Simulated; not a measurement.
Reference: AuAl₂ (Fm-3m), PBEsol, DFPT electron-phonon coupling, linearised Boltzmann equation (plane waves, PAW, scalar-relativistic); axes and stresses refer to this cell.

```
CELL_PARAMETERS angstrom
      0.00000     3.00190     3.00190
      3.00190     0.00000     3.00190
      3.00190     3.00190     0.00000
ATOMIC_POSITIONS crystal
  Al 0.25000 0.25000 0.25000
  Al 0.75000 0.75000 0.75000
  Au 0.00000 0.00000 0.00000
```

The resistivity at 300 K is 6.0 μΩ·cm and the mean free path at 300 K is 18.6 nm. The electron-phonon coupling λ comes out as 0.33.

Task: Change: functional PBE, cell relaxed with it. What happens to resistivity at 300 K, mean free path at 300 K, electron-phonon coupling λ?

Result: resistivity at 300 K goes to 6.6 μΩ·cm, a move of 8 % that is no larger than the two runs' mesh errors together; mean free path at 300 K drops to 17.4 nm; electron-phonon coupling λ increases to 0.35.

Metals; harmonic phonons alone scatter; means over directions. The mean free path is weighted by the current that each state carries. Halving the electron mesh moves these values by up to 8 %; q meshes are mostly untested. Spin-orbit coupling is left out unless a row names it.
